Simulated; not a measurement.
Step 8 of a relaxation of a melt-quenched model of amorphous Si20B10N30. It is a model cell: composition and starting density were chosen by hand, and all elements were melted together.

```xyz
60
Lattice="8.9083 0.0000 0.0000 0.0000 8.9083 0.0000 0.0000 0.0000 8.9083" Properties=species:S:1:pos:R:3 pbc="T T T"
Si     5.4535     4.9568     0.7349
Si     2.4735     0.1620     1.4742
Si     0.4118     1.9079     2.0548
Si     6.0472     2.7322     5.5041
Si     4.1775     7.7543     3.6999
Si     8.9161     9.0054     6.2185
Si    -0.5543     6.2777     5.4430
Si     1.2898     7.3352     8.2354
Si     3.3717     4.2796     6.1664
Si     4.8467     1.4004     1.0503
Si     8.3759     3.0174     3.7338
Si     5.9241     6.1299     5.2543
Si     2.1976     0.9730     4.2678
Si     2.1679     3.8492     2.8961
Si     7.5223     4.9355     2.9499
Si     3.6704     6.9765     1.3157
Si     0.5491     2.9291     6.1593
Si     5.0443     3.0933     8.3834
Si     4.6557     4.5434     2.8836
Si     2.2152     2.7559     8.7743
B      3.9463     6.4176     7.4650
B      5.7653     1.5900     3.1305
B      3.6086     2.5601     3.8230
B      0.3017     1.2324     8.4131
B      6.3304     0.0664     5.1252
B      8.1462     5.7905     0.3269
B      7.0934     0.7455     0.8550
B      2.1519     7.4995     5.7760
B      1.0754     4.6787     4.2056
B      6.3881     0.8656     7.4328
N      4.3314     3.4023     4.9665
N      5.8400     2.2013     7.1074
N      2.6315     6.9860     7.0779
N      8.4657     1.2334     0.7370
N      6.0465     1.3177     4.5091
N      3.3967     3.6020     7.7907
N      4.4906     6.3079     8.8565
N      1.4437     0.6846     2.7193
N      2.1010     7.5047     0.8320
N      0.6345     7.4966     5.6739
N      0.8834     1.3768     5.3565
N      0.0944     6.1203     8.3201
N      7.1789     5.4359     1.2512
N      0.6503     8.9058     7.8063
N      6.1469     0.3777     8.7399
N      0.7616     2.5190     7.8168
N      2.8716     8.2591     4.7378
N      6.0541     5.0907     3.8557
N      5.6672     7.7646     4.6437
N      8.8331     5.6565     3.9101
N      3.9174     6.2153     2.8693
N      4.5701     5.6684     6.3179
N      6.3926     1.0310     2.0442
N      7.8212     3.2058     5.4443
N      7.1791     0.1196     6.3476
N      1.4680     3.2489     1.4082
N      3.0632     1.3062     0.3639
N      4.0641     8.5790     2.1099
N      4.6223     2.4092     2.7389
N      1.5983     4.3344     5.6695
```

Computed with PBE, scalar-relativistic without spin-orbit coupling (plane waves to 420 eV, PAW). Sampling: the zone centre alone; Fermi-Dirac width 0.02 eV; no spin polarisation.

Task: What forces act on the atoms?

Result: 
```
atom     Fx     Fy     Fz
----  -----  -----  -----
Si1    1.08   0.77  -1.73
Si2    0.04  -0.03   0.16
Si3    0.21   0.01   0.04
Si4   -0.20   0.16  -0.02
Si5   -0.25   0.06  -0.09
Si6    0.08   0.04   0.01
Si7    0.49   0.23  -0.26
Si8   -0.01  -0.03   0.15
Si9    0.07  -0.22  -0.32
Si10  -0.06  -0.34  -0.48
Si11   0.09  -0.03   0.03
Si12  -0.43   0.11   0.15
Si13   0.21   0.03  -0.24
Si14   0.02  -0.28  -0.19
Si15   0.20   0.08  -0.22
Si16  -0.09   0.21  -0.13
Si17   0.38   0.35   0.05
Si18  -0.22  -0.37  -0.14
Si19  -0.89  -0.23   0.96
Si20   0.11   0.06  -0.15
B21    0.04  -0.15   0.12
B22    0.43   0.03   0.14
B23   -0.43   0.66   1.00
B24    0.02  -0.01   0.11
B25   -0.05  -0.09  -0.02
B26   -0.10  -0.01  -0.06
B27    0.13  -0.01   0.15
B28    0.11   0.18  -0.09
B29   -0.11   0.02   0.06
B30    0.05   0.19   0.06
N31   -0.01  -0.57   0.24
N32    0.20  -0.11   0.19
N33   -0.07   0.11  -0.02
N34   -0.04  -0.05   0.01
N35   -0.06   0.05  -0.22
N36    0.01  -0.19   0.29
N37   -0.07  -0.14   0.51
N38   -0.18   0.00  -0.09
N39   -0.02   0.09   0.05
N40   -0.18  -0.30  -0.19
N41   -0.15  -0.14   0.01
N42    0.02  -0.01  -0.07
N43   -0.25  -0.25   0.45
N44   -0.16   0.04  -0.09
N45   -0.04   0.04   0.01
N46   -0.04   0.06   0.05
N47   -0.19  -0.05   0.19
N48    0.15   0.16   0.07
N49    0.12   0.00   0.08
N50   -0.01  -0.19   0.66
N51    0.09  -0.05  -0.25
N52    0.09   0.19   0.04
N53   -0.30   0.20  -0.10
N54   -0.20  -0.06  -0.12
N55    0.06  -0.14  -0.22
N56   -0.15   0.12   0.00
N57    0.12   0.07   0.08
N58   -0.20  -0.23  -0.01
N59    0.64   0.15  -0.40
N60   -0.11  -0.20  -0.24
```
(forces in eV/Å)
